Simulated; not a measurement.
Structure of liquid or glassy (it is in mid-quench) Si₃₀N₄₀ (periodic cell): The frame is taken from the quench, at a set temperature of 1485 K (mean kinetic temperature of the ramp that ends there 1640 K), run with the CHGNet potential and a short-range wall. N atoms were pushed apart under 1.9 Å during the dynamics, to hinder bonds among them. The volume is set by the preparation, not predicted. It is a model cell: composition and starting density were chosen by hand, and all elements were melted together. The stretch lasted under a few ps.

```
CELL_PARAMETERS angstrom
      9.11400     0.00000     0.00000
      0.00000     9.11400     0.00000
      0.00000     0.00000     9.11400
ATOMIC_POSITIONS crystal
  Si 0.53783 0.80001 0.12564
  Si 0.24618 0.70291 0.65835
  Si 0.63777 0.34291 0.71190
  Si 0.91942 0.12466 0.25943
  Si 0.06955 0.76816 0.98215
  Si 0.65925 0.68540 0.40898
  Si 0.24553 0.44499 0.39259
  Si 0.74059 0.85480 0.57039
  Si 0.28744 0.59586 0.09393
  Si 0.51279 0.58776 0.84994
  Si 0.00140 0.44310 0.19253
  Si 0.40716 0.34318 0.06827
  Si 0.98883 0.62555 0.47050
  Si 0.68401 0.40735 0.25387
  Si 0.47437 0.88703 0.68076
  Si 0.81055 0.91034 0.19104
  Si 0.93573 0.69739 0.76947
  Si 0.58137 0.12150 0.12243
  Si 0.26962 0.98547 0.13615
  Si 0.47348 0.46108 0.50675
  Si 0.87874 0.13653 0.66775
  Si 0.48708 0.13972 0.73142
  Si 0.69268 0.14768 0.43176
  Si 0.78040 0.63059 0.02651
  Si 0.19738 0.19238 0.66123
  Si 0.08558 0.93071 0.43079
  Si 0.03647 0.13741 0.95246
  Si 0.96079 0.42971 0.77027
  Si 0.35966 0.13259 0.39227
  Si 0.73303 0.93773 0.88167
  N  0.60648 0.51331 0.38620
  N  0.23716 0.00781 0.31376
  N  0.12997 0.96450 0.01589
  N  0.05487 0.08947 0.56798
  N  0.59014 0.32497 0.10728
  N  0.11540 0.74923 0.80852
  N  0.86521 0.80477 0.02274
  N  0.35935 0.47502 0.95419
  N  0.09619 0.59488 0.08345
  N  0.82258 0.30727 0.69434
  N  0.82724 0.52409 0.20345
  N  0.02459 0.25069 0.11889
  N  0.80353 0.81570 0.74739
  N  0.40841 0.74722 0.77343
  N  0.00765 0.56821 0.64927
  N  0.55430 0.07735 0.32744
  N  0.50967 0.28376 0.84799
  N  0.59114 0.52883 0.68728
  N  0.88024 0.09704 0.84990
  N  0.33828 0.03884 0.61454
  N  0.09515 0.26679 0.81176
  N  0.76544 0.08184 0.13863
  N  0.78156 0.04417 0.55069
  N  0.58447 0.95119 0.00910
  N  0.55117 0.25454 0.56945
  N  0.59763 0.99123 0.75070
  N  0.82647 0.71345 0.46310
  N  0.57043 0.80812 0.50726
  N  0.58527 0.64043 0.01123
  N  0.33699 0.79844 0.11592
  N  0.67793 0.78498 0.24518
  N  0.88717 0.55319 0.88190
  N  0.06417 0.49450 0.35871
  N  0.31319 0.56207 0.52663
  N  0.80407 0.28166 0.35077
  N  0.11163 0.76434 0.50135
  N  0.36476 0.47797 0.24761
  N  0.29675 0.27881 0.49671
  N  0.96607 0.94345 0.28364
  N  0.37388 0.14725 0.13190
```

The numbers are results of PBE, scalar-relativistic without spin-orbit coupling (plane waves to 420 eV, PAW), not measurements. Sampling: the zone centre alone; Fermi-Dirac width 0.1 eV; no spin polarisation.

### Question
What static pressure (without the ions' kinetic part) does the frame have on this sampling and cutoff?

### Answer
1.31 GPa

### Question
Which atoms bear the largest forces, and how large is the r.m.s. force component?

### Answer
Si4 (7.32 eV/Å along [-0.13, 0.89, -0.44]), Si21 (5.32 eV/Å along [0.98, -0.12, 0.18]), Si15 (5.23 eV/Å along [-0.35, -0.42, -0.84]), N32 (5.06 eV/Å along [-0.32, 0.00, 0.95]), N49 (4.88 eV/Å along [-0.29, -0.83, 0.48]), N58 (4.82 eV/Å along [-0.39, 0.45, 0.80]), Si20 (4.81 eV/Å along [0.46, -0.09, 0.89]), Si16 (4.76 eV/Å along [-0.30, -0.80, -0.52]). The r.m.s. component is 1.92 eV/Å.
